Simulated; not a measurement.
## Rock-salt BeS (model structure): properties by level of theory

```csv
level (code),lattice parameter a (Å),formation enthalpy (eV/atom)
LDA,…,-0.640
PBE,…,-0.508
PBE-D4,…,-0.644
rVV10,4.667,…
```

**Question.** Complete the blanks.

**Answer.** 
- LDA, lattice parameter a (Å): 4.555
- PBE, lattice parameter a (Å): 4.629
- PBE-D4, lattice parameter a (Å): 4.580
- rVV10, formation enthalpy (eV/atom): -0.516

The program's density-functional and Hartree–Fock values are scalar-relativistic unless marked +SOC, with PAW data made under PBE.

Computed values are for the static lattice.

A model structure was made by putting elements into a prototype or built by hand; it is no filed structure, need not be a known phase, and can be a saddle point held by its symmetry.
